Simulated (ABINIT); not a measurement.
```xyz
2
Lattice="0.0000 2.9430 2.9430 2.9430 0.0000 2.9430 2.9430 2.9430 0.0000" Properties=species:S:1:pos:R:3 pbc="T T T"
Cd     0.0000     0.0000     0.0000
S      1.4715     1.4715     1.4715
```

Computed with PBE, PAW (JTH v2.0 PBE PAW) (plane waves; ABINIT).

The set-up and first iterations of an ABINIT log for CdS (F-43m, 2 atoms in the cell):

```
 Symmetries : space group F-4 3 m (#216); Bravais cF (face-center cubic)

 -outvars: echo values of preprocessed input variables --------
            acell      1.0000000000E+00  1.0000000000E+00  1.0000000000E+00 Bohr
           diemac      9.00000000E+00
             ecut      2.10000000E+01 Hartree
           enunit           2
              ixc     -101130
         kptrlatt        7    0    0      0    7    0      0    0    7
          kptrlen      5.50548427E+01
            natom           2
            nband          12
            ngfft          36      36      36
          ngfftdg          48      48      48
             nkpt          20
            nstep         100
             nsym          24
           ntypat           2
        pawecutdg      4.20000000E+01 Hartree
         pawxcdev           0
            rprim     -0.0000000000E+00  5.5613789471E+00  5.5613789471E+00
   [... lines left out ...]
          spgroup         216
           tolvrs      1.00000000E-10
            typat      1  2
           useylm           1
             xred      0.0000000000E+00  0.0000000000E+00  0.0000000000E+00
                       2.5000000000E-01  2.5000000000E-01  2.5000000000E-01
            znucl       48.00000   16.00000

== DATASET  1 ==================================================================

 Real(R)+Recip(G) space primitive vectors, cartesian coordinates (Bohr,Bohr^-1):
 R(1)=  0.0000000  5.5613789  5.5613789  G(1)= -0.0899058  0.0899058  0.0899058
 R(2)=  5.5613789  0.0000000  5.5613789  G(2)=  0.0899058 -0.0899058  0.0899058
 R(3)=  5.5613789  5.5613789  0.0000000  G(3)=  0.0899058  0.0899058 -0.0899058
 Unit cell volume ucvol=  3.4401506E+02 bohr^3
 Angles (23,13,12)=  6.00000000E+01  6.00000000E+01  6.00000000E+01 degrees

 Coarse grid specifications (used for wave-functions):

 getcut: wavevector=  0.0000  0.0000  0.0000  ngfft=  36  36  36
         ecut(hartree)=     21.000   => boxcut(ratio)=   2.21886

 Fine grid specifications (used for densities):

 getcut: wavevector=  0.0000  0.0000  0.0000  ngfft=  48  48  48
         ecut(hartree)=     42.000   => boxcut(ratio)=   2.09196

   5.23237762E+02                                ecore*ucvol(ha*bohr**3)

_setup2: Arith. and geom. avg. npw (full set) are    1580.808    1580.784
--- !BeginCycle
solver: {iscf: 17, nstep: 100, nline: 4, wfoptalg: 10, }
tolerances: {tolvrs: 1.00E-10, }
...

     iter   Etot(hartree)      deltaE(h)  residm     nres2
 ETOT  1  -57.826475952646    -5.783E+01 2.079E-01 6.281E+00
 ETOT  2  -57.921645467849    -9.517E-02 1.400E-01 1.486E+01
 ETOT  3  -57.925340914432    -3.695E-03 1.157E-01 3.437E+01
 ETOT  4  -57.963913328889    -3.857E-02 2.790E-01 5.326E+03
 ETOT  5  -57.950645258350     1.327E-02 7.164E-02 4.824E+03
```

Problem. Will this run converge, and how will it end?

Solution. The run ended unconverged after 100 iterations. It gives no final result for the task that was set. The log goes on:

```
   [... 91 lines left out ...]
 ETOT 97  -57.924466238425     4.665E-07 4.066E-12 5.447E+00
 ETOT 98  -57.924466282072    -4.365E-08 8.909E-14 5.447E+00
 ETOT 99  -57.924467582184    -1.300E-06 3.100E-11 5.453E+00
 ETOT  100  -57.924468071888    -4.897E-07 4.689E-12 5.456E+00

 Cartesian components of stress tensor (hartree/bohr^3)
  sigma(1 1)= -3.48861207E-04  sigma(3 2)=  0.00000000E+00
  sigma(2 2)= -3.48861207E-04  sigma(3 1)=  0.00000000E+00
  sigma(3 3)= -3.48861207E-04  sigma(2 1)=  0.00000000E+00
 scprqt:  WARNING -
  nstep=  100 was not enough SCF cycles to converge;
  density residual=  5.456E+00 exceeds tolvrs=  1.000E-10

 ----iterations are completed or convergence reached----

 reduced coordinates (array xred) for    2 atoms
       0.000000000000      0.000000000000      0.000000000000
       0.250000000000      0.250000000000      0.250000000000
 cartesian forces (eV/Angstrom) at end:
    1     -0.00000000000000    -0.00000000000000    -0.00000000000000
    2     -0.00000000000000    -0.00000000000000    -0.00000000000000
 frms,max,avg= 0.0000000E+00 0.0000000E+00   0.000E+00  0.000E+00  0.000E+00 e/A
 length scales=  1.000000000000  1.000000000000  1.000000000000 bohr
              =  0.529177208590  0.529177208590  0.529177208590 angstroms
 Fermi (or HOMO) energy (hartree) =   0.11931   Average Vxc (hartree)=  -0.32613
 Eigenvalues (hartree) for nkpt=  20  k points:
 prteigrs : prtvol=0 or 1, do not print more k-points.

   [... lines left out ...]
 Fermi (or HOMO) energy (eV) =   3.24666   Average Vxc (eV)=  -8.87443
   [... lines left out ...]
Ewald energy        : -4.22895994848131E+01
psp_core            :  1.52097339759613E+00
local_psp           : -4.59758010204889E+01
total_energy        : -5.86187545593137E+01
total_energy_eV     : -1.59509743170861E+03
...

-Cartesian components of stress tensor (GPa)         [Pressure=  1.0264E+01 GPa]
- sigma(1 1)= -1.02638493E+01  sigma(3 2)=  0.00000000E+00
- sigma(2 2)= -1.02638493E+01  sigma(3 1)=  0.00000000E+00
- sigma(3 3)= -1.02638493E+01  sigma(2 1)=  0.00000000E+00

 Calculation completed.
```

The starting cell comes from a database of computed structures (which also holds hypothetical and non-ambient phases and stackings), without a prior relaxation at this level.

The run was DFT, PBE, plane waves, PAW (JTH v2.0 PBE PAW). Main settings of its input:

```
key                                           value
----------  ---------------------------------------
pseudos     [Cd.GGA_PBE-JTH.xml, S.GGA_PBE-JTH.xml]
ecut                                          21 Ha
pawecutdg                                     42 Ha
pawxcdev                                          0
occopt                                            1
ngkpt                                         7 7 7
nshiftk                                           1
shiftk                                        0 0 0
potentials                         JTH v2.0 PBE PAW
nband                                            12
kptopt                                            1
nstep                                           100
```
